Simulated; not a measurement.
The starting structures come from a database of crystals and need not be the phases stable at ambient conditions.

 Where the default PAW files enter, the runs use the earlier of the program's two default sets.

Input:

```xyz
16
Lattice="5.2366 0.0000 0.0000 0.0000 7.8992 0.0000 0.0000 0.0000 5.2366" Properties=species:S:1:pos:R:3 pbc="T T T"
W      2.6183     6.1877     0.0000
W      0.0000     5.6610     2.6183
W      0.0000     1.7114     2.6183
W      2.6183     2.2381     0.0000
O      3.6811     1.9748     1.5555
O      1.0628     1.9748     1.0628
O      1.5555     1.9748     3.6811
O      4.1738     1.9748     4.1738
O      4.1738     5.9244     1.0628
O      1.5555     5.9244     1.5555
O      1.0628     5.9244     4.1738
O      3.6811     5.9244     3.6811
O      2.6183     0.0459     0.0000
O      0.0000     3.9037     2.6183
O      0.0000     7.8533     2.6183
O      2.6183     3.9955     0.0000
```

Space group of this cell: P4/ncc. The cell is taken as given; by PBEsol its mean pressure is -1.7 GPa.

Calculation: PBEsol (plane waves, PAW).

No spin-orbit coupling; the gap is read on the k-mesh. Scaled by the factor s: all lengths (ions clamped). Mesh 6×4×6 in all rows.

```json
[
 {"s": "0.98", "mean pressure (GPa)": "14.7", "band gap (eV)": "?"},
 {"s": "1.00", "mean pressure (GPa)": "-1.7", "band gap (eV)": "1.10"},
 {"s": "1.02", "mean pressure (GPa)": "-14.0", "band gap (eV)": "0.99"}
]
```

**Question.** Take the slope of the band gap against ln s from the two given rows, extrapolate to s = 0.98, and say what the run there gives.

**Answer.** Slope = (0.99 − 1.10) / ln 1.02 = -5.55 eV. The line gives 1.10 + (-5.55) × ln 0.98 = 1.21 eV. The run gives 1.22 eV, which agrees with the line within the rounding of the printed gaps.
